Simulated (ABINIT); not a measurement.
Short convergence ladders for As (R-3m, 2 atoms in the cell)

```
CELL_PARAMETERS angstrom
      3.69877    -1.88940     0.00000
      3.69877     1.88940     0.00000
      2.73362     0.00000     3.12698
ATOMIC_POSITIONS crystal
  As 0.22700 0.22700 0.22700
  As 0.77300 0.77300 0.77300
```

Base method: PBE, PAW (JTH v2.0 PBE PAW) (plane waves; ABINIT).

Base settings: pseudos = [As.GGA_PBE-JTH.xml]; ecut = 544 eV; pawecutdg = 1088 eV; pawxcdev = 0; occopt = 3; tsmear = 0.1 eV; ngkpt = 5 5 5; nshiftk = 1; shiftk = 0 0 0; potentials = JTH v2.0 PBE PAW.

The count of work is k-points × plane waves × bands × iterations; it is no time. 

**The size of a vacancy's supercell**

On As (R-3m, 4 atoms in the cell), and larger cells.

Steps: 2 x 1 x 1 supercell, one As atom taken out, nothing relaxed; 2 x 2 x 1 supercell, one As atom taken out, nothing relaxed; and last 2 x 2 x 2. The mesh is thinned from 5 to 3 points along each doubled axis, which is only roughly in proportion, so the steps mix the effects of size and mesh. The last cell, of 16 atoms before one is taken out, is still small: it is the ladder's end, not a converged vacancy energy.

Only quantities that move along the ladder and can be compared are tabulated.

```csv
atoms,unrelaxed vacancy energy (eV),count of work / last
4,1.810,0.27
8,1.670,0.64
16,1.702,1.0
```

Smallest size that holds the unrelaxed vacancy energy within 0.1 eV of the last step, with all finer ones: 8; the step before is off by 0.11 eV.

**The force threshold of a relaxation**

On As (R-3m, 2 atoms in the cell): one atom moved by 0.15 angstrom along the threefold axis, which leaves a single internal coordinate to relax.

In this ladder: kptopt = 2; ionmov = 2; ntime = 40.

The mesh stays at the base's, so the ladder's end is converged at best in this setting alone.

Only quantities that move along the ladder and can be compared are tabulated.

| tolmxf | free energy less the last step's (meV/atom) | largest force left (eV/Å) | relaxation steps |
|---|---|---|---|
| 0.00389 Ha/bohr | 0.72 | 0.1527 | 4 |
| 0.00194 Ha/bohr | 0.00 | 0.0112 | 5 |
| 0.000972 Ha/bohr | 0.00 | 0.0112 | 5 |
| 0.000583 Ha/bohr | 0.00 | 0.0112 | 5 |
| 0.000389 Ha/bohr | 0.00 | 0.0112 | 5 |
| 0.000194 Ha/bohr | 0.00 | 0.0002 | 6 |
| 9.72e-05 Ha/bohr | 0.00 | 0.0002 | 6 |
| 3.89e-05 Ha/bohr | 0.00 | 0.0002 | 6 |
| 1.94e-05 Ha/bohr | 0.00 | 0.0002 | 6 |

Coarsest tolmxf that holds the free energy within 0.05 meV/atom of the last step, with all finer ones: 0.00194 Ha/bohr; the step before is off by 0.72 meV/atom.

Coarsest tolmxf that holds the largest force left within 0.01 eV/Å of the last step, with all finer ones: 0.000194 Ha/bohr; the step before is off by 0.011 eV/Å.

On the base run: the starting cell has typed, rounded lattice constants, without a prior relaxation at this level. Its lattice was rescaled by up to half a per cent. Without a gap this mesh is coarse (it stands for a supercell whose shortest vector is 19 Å).
